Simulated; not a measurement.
Start of a relaxation of Rh-slab on TiC(111), Ti-ended-slab (a run towards one local minimum of the spacing) (layers strained to one cell):

```xyz
37
Lattice="5.3048 0.0000 0.0000 -2.6524 4.5941 0.0000 0.0000 0.0000 34.6010" Properties=species:S:1:pos:R:3 pbc="T T T"
Ti     0.8841     1.5314     9.0000
Ti     0.8841     4.5941     9.0000
Ti    -1.7683     3.0627     9.0000
C     -0.8841     4.5941    10.2442
C      1.7683     3.0627    10.2442
C     -0.8841     1.5314    10.2442
Ti     0.0000     0.0000    11.4884
Ti     0.0000     3.0627    11.4884
Ti     2.6524     1.5314    11.4884
C      0.8841     1.5314    12.7326
C      0.8841     4.5941    12.7326
C     -1.7683     3.0627    12.7326
Ti    -0.8841     4.5941    13.9768
Ti     1.7683     3.0627    13.9768
Ti    -0.8841     1.5314    13.9768
C      0.0000     0.0000    15.2210
C      0.0000     3.0627    15.2210
C      2.6524     1.5314    15.2210
Ti     0.8841     1.5314    16.4652
Ti     0.8841     4.5941    16.4652
Ti    -1.7683     3.0627    16.4652
Rh     1.3262     0.7657    19.0368
Rh     0.0000     3.0627    19.0368
Rh     3.9786     0.7657    19.0368
Rh     2.6524     3.0627    19.0368
Rh     1.3262     2.2971    21.2250
Rh     0.0000     4.5941    21.2250
Rh    -1.3262     2.2971    21.2250
Rh    -2.6524     4.5941    21.2250
Rh     2.6524     1.5314    23.4131
Rh     1.3262     3.8284    23.4131
Rh     0.0000     1.5314    23.4131
Rh    -1.3262     3.8284    23.4131
Rh     1.3262     0.7657    25.6013
Rh     0.0000     3.0627    25.6013
Rh     3.9786     0.7657    25.6013
Rh     2.6524     3.0627    25.6013
```

Method: PBE+D3(BJ) (plane waves to 420 eV, PAW). Spin–orbit coupling is left out; the runs are not spin-polarised. Its k-point mesh 7×7×1, Fermi–Dirac width 0.05 eV. A dipole correction is on.

Held fixed: the whole cell; x and y of atoms 30, 31, 32, 33, 34, 35, 36, 37 are held; free forces relaxed under 0.02 eV/Å.

What does it relax into, and how much energy is released?

The energy falls by 2.630 eV, and the end has space group P3, which the start had and the run cannot lower; the largest move of an atom within the cell is 0.369 Å (Ti2).

```xyz
37
Lattice="5.3048 0.0000 0.0000 -2.6524 4.5941 0.0000 0.0000 0.0000 34.6010" Properties=species:S:1:pos:R:3 pbc="T T T"
Ti     0.8842     1.5310     9.3694
Ti     0.8844     4.5943     9.3694
Ti    -1.7686     3.0629     9.3694
C     -0.8839     4.5939    10.3821
C      1.7680     3.0627    10.3821
C     -0.8841     1.5317    10.3821
Ti     0.0000     0.0000    11.7469
Ti     0.0000     3.0627    11.7488
Ti     2.6524     1.5314    11.7464
C      0.8836     1.5320    12.9299
C      0.8838     4.5933    12.9299
C     -1.7674     3.0629    12.9299
Ti    -0.8878     4.6004    14.1277
Ti     1.7756     3.0627    14.1277
Ti    -0.8878     1.5251    14.1277
C      0.0000     0.0000    15.4484
C      0.0000     3.0627    15.4172
C      2.6524     1.5314    15.4443
Ti     0.8744     1.5540    16.5295
Ti     0.8693     4.5744    16.5295
Ti    -1.7438     3.0598    16.5295
Rh     1.3522     0.7086    18.7321
Rh     0.0000     3.0627    18.7187
Rh     4.0150     0.8168    18.7321
Rh     2.5900     3.0687    18.7321
Rh     1.3149     2.2800    20.9904
Rh     0.0204     4.5929    20.9904
Rh    -1.3353     2.3154    20.9904
Rh    -2.6524     4.5941    20.9782
Rh     2.6524     1.5314    23.1649
Rh     1.3262     3.8284    23.1698
Rh     0.0000     1.5314    23.1698
Rh    -1.3262     3.8284    23.1698
Rh     1.3262     0.7657    25.3447
Rh     0.0000     3.0627    25.3491
Rh     3.9786     0.7657    25.3447
Rh     2.6524     3.0627    25.3447
```
